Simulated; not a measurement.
Consider a (11-20) superlattice of 7 layers of ZnO and 7 of CdO (both in the wurtzite type), in-plane lattice that of ZnO; the cell holds Zn14O28Cd14 (CdO held in this type, which need not be the stable form).

Methods: PBE (plane waves to 420 eV, PAW); HSE06 (plane waves to 420 eV, PAW). Geometries and values that name no level are of the first. No spin–orbit coupling; PBE gaps are too small against experiment. Its k-point mesh 6×6×2, Fermi–Dirac width 0.01 eV. HSE06 ran on meshes of its own (3×3×1); its edges and gaps are taken over the mesh and over extra points off it, mostly where PBE has its edges.

Predict its period and gap.


- period: 25.94 Å
- in-plane lattice vector: 5.680 Å
- strain of bulk CdO held on this lattice, in plane and along the normal: -10.64 and -8.67 %, then +12.82 %
- PBE gap of the superlattice over the mesh and listed points off it: 0.10 eV
- HSE06 gap of the superlattice over the mesh and listed points off it: 1.35 eV
